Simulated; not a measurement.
Input:

```
HfO2
1.0
    3.55802     0.00000     0.00000
    0.00000     3.55802     0.00000
    0.00000     0.00000     5.17186
Hf O
2 4
Cartesian
  1.77901   1.77901   2.58593
  0.00000   0.00000   0.00000
  0.00000   1.77901   3.60587
  0.00000   1.77901   1.01994
  1.77901   0.00000   4.15192
  1.77901   0.00000   1.56599
```

Space group of this cell: P4_2/nmc. The cell is taken as given; by r2SCAN its mean pressure is 4.1 GPa.

Level of theory: r2SCAN (plane waves, PAW).

The current runs along the normal of the first two printed vectors; no spin-orbit coupling. Scaled by the factor s: both lengths across the current (ions clamped). The meshes follow the cell: 10×10×6 and 10×10 across at s = 0.98, 8×8×6 and 8×8 across at s = 1.00, 8×8×6 and 8×8 across at s = 1.02.

```
s     mean pressure (GPa)  slowest mid-gap decay constant κ (1/Å)
----  -------------------  --------------------------------------
0.98                 16.8                                       ?
1.00                  4.1                                   0.378
1.02                 -6.4                                   0.365
```

**Question.** Take the slope of the slowest mid-gap decay constant κ against ln s from the two given rows, extrapolate to s = 0.98, and say what the run there gives.

**Answer.** Slope = (0.365 − 0.378) / ln 1.02 = -0.656 1/Å. The line gives 0.378 + (-0.656) × ln 0.98 = 0.391 1/Å. The run gives 0.393 1/Å, 0.002 1/Å over the line. Rounding of the printed values alone can make a difference this small, and the mesh also changes at s = 0.98, so it is no sign of curvature.
